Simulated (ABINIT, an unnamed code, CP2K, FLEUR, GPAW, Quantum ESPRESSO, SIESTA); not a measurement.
## HfSb4Mo (Cm, 6 atoms in the cell) computed with different codes at matched settings

Self-consistent single point.

```
CELL_PARAMETERS angstrom
      5.15911    -1.83344     0.00000
      5.15911     1.83344     0.00000
     -4.18047     0.00000     7.32575
ATOMIC_POSITIONS crystal
  Hf 0.15139 0.15139 0.19076
  Sb 0.85895 0.85895 0.47690
  Sb 0.15648 0.15648 0.54617
  Sb 0.39566 0.39566 0.09418
  Sb 0.59104 0.59104 0.88389
  Mo 0.84752 0.84752 0.80810
```

All programs got the same cell, k-point mesh and kind of occupations (in the unnamed code's words: kpoints.mp_grid.grid = 4 4 2; scf.occupations.method = fermi_dirac; scf.occupations.width = 0.1 eV); potentials, basis and cutoffs are each program's usual ones.

```json
[
 {"code": "unnamed code", "model": "LDA (PW92), PAW files made with PBE", "pressure (GPa)": "-5.00", "largest force (eV/Å)": "0.180", "k-points": "14", "cutoff": "default"},
 {"code": "Quantum ESPRESSO", "model": "LDA (PZ), PSlibrary PAW (LDA) pseudopotentials", "pressure (GPa)": "-5.37", "largest force (eV/Å)": "0.195", "k-points": "14", "cutoff": "55 Ry"},
 {"code": "ABINIT", "model": "LDA (PW92), norm-conserving pseudopotentials (PseudoDojo nc-sr-04 LDA standard)", "pressure (GPa)": "-5.12", "largest force (eV/Å)": "0.189", "k-points": "14", "cutoff": "84 Ry"},
 {"code": "SIESTA", "model": "LDA PW92, numerical atomic orbitals TZP, PseudoDojo LDA standard norm-conserving potentials (rewritten from UPF to PSML)", "pressure (GPa)": "-4.28", "largest force (eV/Å)": "0.171", "k-points": "23", "cutoff": "grid 300 Ry"},
 {"code": "CP2K", "model": "LDA (Pade form), GPW, DZVP-MOLOPT-SR-GTH basis, GTH-PADE potentials (GTH_POTENTIALS)", "pressure (GPa)": "-6.96", "largest force (eV/Å)": "0.214", "k-points": "20", "cutoff": "grid 500 Ry"},
 {"code": "FLEUR", "model": "LDA (Perdew-Zunger), all-electron FLAPW (FLEUR), scalar-relativistic valence", "pressure (GPa)": "–", "largest force (eV/Å)": "0.178", "k-points": "14", "cutoff": "Kmax 4.1 1/bohr"},
 {"code": "GPAW", "model": "LDA (Perdew-Wang 92), GPAW PAW datasets LDA (gpaw-data 1.0.1)", "pressure (GPa)": "-5.56", "largest force (eV/Å)": "0.184", "k-points": "14", "cutoff": "550 eV"}
]
```

Size of the force on each atom (eV/Å):

```tsv
code	Hf1	Sb2	Sb3	Sb4	Sb5	Mo6
unnamed code	0.180	0.072	0.161	0.089	0.057	0.086
Quantum ESPRESSO	0.195	0.076	0.142	0.082	0.042	0.099
ABINIT	0.189	0.062	0.127	0.090	0.048	0.098
SIESTA	0.171	0.139	0.125	0.136	0.088	0.104
CP2K	0.135	0.214	0.010	0.153	0.160	0.070
FLEUR	0.178	0.064	0.148	0.074	0.058	0.086
GPAW	0.184	0.089	0.177	0.120	0.065	0.085
```

A dash marks a value that a program does not give, or that is left out as unsure.

The spread over the programs that give each value: pressure within 2.68 GPa; largest force within 0.043 eV/Å.

The starting cell comes from a database of computed structures (which also holds hypothetical and non-ambient phases and stackings), without a prior relaxation at this level. Its lattice was rescaled by a random factor within 2.5 % of one. On the unnamed code's run: Spin-orbit coupling is off. Spin polarisation is off. In the base run, with a pressure of about -5 GPa the cell is away from its equilibrium volume at this level.

Question: Why do the programs differ, and what cannot be compared?

Answer: Differences of this kind can come from the potentials, where these differ, and from what each basis and cutoff leave unconverged. The valence holds different numbers of electrons (unnamed code 100, Quantum ESPRESSO 46, ABINIT 86, SIESTA 86, CP2K 46, FLEUR 100, GPAW 86). The zero of total energies and Fermi levels follows the potentials and each program's conventions, so they are not compared here. SIESTA and CP2K use small atom-centred bases, whose incompleteness enters pressures, forces and empty levels differently from a plane-wave cutoff. FLEUR treats all electrons, but the usual bases taken here (sphere radii, linearisation, local orbitals, empty states) were not tested for convergence, so the values are no reference for the others. The unnamed code's pressure is given at a fixed set of plane waves, as the other plane-wave codes print theirs. The same LDA comes in different parametrisations, which differ slightly. The programs reduce the same mesh by symmetry to different extents, which changes the work and not the result.

Left out of this page: Elk (not drawn, or without a comparable value).

Keys are those of the unnamed code.
